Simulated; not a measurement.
Starting structure for the (001) surface of rutile TiO2 in its 1x1 cell (cut with top plane 2 O + Ti, bottom plane 2 O + Ti), outermost plane spacing 1.48 Å in the ideal cut.

```yaml
crystal:
  lattice:
    - [4.64350, 0.00000, 0.00000]
    - [0.00000, 4.64350, 0.00000]
    - [0.00000, 0.00000, 28.00000]
  atoms:
    - { symbol: O, position: [0.19487, 0.80513, 0.28830] }
    - { symbol: O, position: [0.80513, 0.19487, 0.28830] }
    - { symbol: Ti, position: [0.50000, 0.50000, 0.28830] }
    - { symbol: O, position: [0.30513, 0.30513, 0.34122] }
    - { symbol: O, position: [0.69487, 0.69487, 0.34122] }
    - { symbol: Ti, position: [0.00000, 0.00000, 0.34122] }
    - { symbol: O, position: [0.19487, 0.80513, 0.39415] }
    - { symbol: O, position: [0.80513, 0.19487, 0.39415] }
    - { symbol: Ti, position: [0.50000, 0.50000, 0.39415] }
    - { symbol: O, position: [0.30513, 0.30513, 0.44707] }
    - { symbol: O, position: [0.69487, 0.69487, 0.44707] }
    - { symbol: Ti, position: [0.00000, 0.00000, 0.44707] }
    - { symbol: O, position: [0.19487, 0.80513, 0.50000] }
    - { symbol: O, position: [0.80513, 0.19487, 0.50000] }
    - { symbol: Ti, position: [0.50000, 0.50000, 0.50000] }
    - { symbol: O, position: [0.30513, 0.30513, 0.55293] }
    - { symbol: O, position: [0.69487, 0.69487, 0.55293] }
    - { symbol: Ti, position: [0.00000, 0.00000, 0.55293] }
    - { symbol: O, position: [0.19487, 0.80513, 0.60585] }
    - { symbol: O, position: [0.80513, 0.19487, 0.60585] }
    - { symbol: Ti, position: [0.50000, 0.50000, 0.60585] }
    - { symbol: O, position: [0.30513, 0.30513, 0.65878] }
    - { symbol: O, position: [0.69487, 0.69487, 0.65878] }
    - { symbol: Ti, position: [0.00000, 0.00000, 0.65878] }
    - { symbol: O, position: [0.19487, 0.80513, 0.71170] }
    - { symbol: O, position: [0.80513, 0.19487, 0.71170] }
    - { symbol: Ti, position: [0.50000, 0.50000, 0.71170] }
```

All values below come from PBE (plane waves to 420 eV, PAW).

Model: 27-atom slab, O18Ti9, 11.9 Å thick at the start, 6x6x1 mesh, Fermi-Dirac 0.025 eV, dipole correction, all atoms relaxed; symmetry of the start imposed; no spin, no spin-orbit, no U.

Problem. Which atoms move most when this structure relaxes, how far, and what energy is gained?

Solution. the energy falls by 2.93 eV. Moves over a fifth of the largest (Å, atoms counted from 1):

```json
[
 {"atom": "Ti6", "Δx": "0.00", "Δy": "0.00", "Δz": "-0.34"},
 {"atom": "Ti24", "Δx": "0.00", "Δy": "0.00", "Δz": "0.34"},
 {"atom": "Ti3", "Δx": "0.00", "Δy": "0.00", "Δz": "0.26"},
 {"atom": "Ti27", "Δx": "0.00", "Δy": "0.00", "Δz": "-0.26"},
 {"atom": "O1", "Δx": "0.09", "Δy": "-0.09", "Δz": "-0.08"},
 {"atom": "O2", "Δx": "-0.09", "Δy": "0.09", "Δz": "-0.08"},
 {"atom": "O25", "Δx": "0.09", "Δy": "-0.09", "Δz": "0.08"},
 {"atom": "O26", "Δx": "-0.09", "Δy": "0.09", "Δz": "0.08"},
 {"atom": "Ti9", "Δx": "0.00", "Δy": "0.00", "Δz": "0.13"},
 {"atom": "Ti21", "Δx": "0.00", "Δy": "0.00", "Δz": "-0.13"},
 {"atom": "Ti12", "Δx": "0.00", "Δy": "0.00", "Δz": "-0.09"},
 {"atom": "Ti18", "Δx": "0.00", "Δy": "0.00", "Δz": "0.09"}
]
```

Path of the relaxation:

```
step  E − E_final (eV)  largest force component (eV/Å)
----  ----------------  ------------------------------
1                2.926                           4.338
2                0.800                           1.788
3                0.390                           1.033
4                0.101                           0.490
5                0.016                           0.224
6                0.000                           0.050
7                0.000                           0.009
```
